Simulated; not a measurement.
Antifluorite Rb2S, treated with HSE06-D3(BJ) (PAW).

Settings: plane-wave cutoff 460 eV, 6×6×6 k mesh, Fermi–Dirac smearing 0.01 eV, scalar-relativistic PAW data made under PBE.

Computed at the level's own relaxed cell.

### Question
Predict the band gap, bulk modulus and smallest direct gap on the k points sampled.

### Answer

- band gap: 3.08 eV (on the SCF k mesh)
- bulk modulus: 20.0 GPa
- smallest direct gap on the k points sampled: 3.56 eV

Spin–orbit coupling is not included.

The result took about 8 core-minutes (a rough figure).
